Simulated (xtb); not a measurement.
xtb 6.7.1, GFN2-xTB: Cd(hfac)(fmdH)(dme), 37 atoms. The geometry is a generated start, not checked to be a minimum at this level.

| Quantity | Value |
|---|---|
| method | GFN2-xTB |
| --acc | 1 (default) |
| --etemp (K) | 300 (default) |
| detailed input (--input) | none: ANC optimiser, Lindh (1995) Hessian, microcycle=20, maxdispl=1.0, hlow=0.01 (default) |
| basis functions | 106 |
| valence electrons | 132 |

Charge 0 and multiplicity 1 are set for this test and not shown to be the ground state.

The structure is relaxed from this start with --opt LEVEL for the levels crude, sloppy, loose, lax, normal, tight, vtight, extreme, once each. Up to the end of the extreme run atoms move by at most 1.5 Å along an axis.

**Question.** Which level is enough to come within 1 meV of the tightest end point?

**Answer.** tight: 51 cycles against 75, ending 0.19 meV above.

```csv
level,cycles,energy above the extreme run (meV),gradient norm (eV/Å)
crude,1,42,0.10
sloppy,1,42,0.10
loose,1,42,0.10
lax,1,42,0.10
normal,36,1.4,0.041
tight,51,0.19,0.0094
vtight,69,under 0.01,0.0039
extreme,75,—,0.0016
```
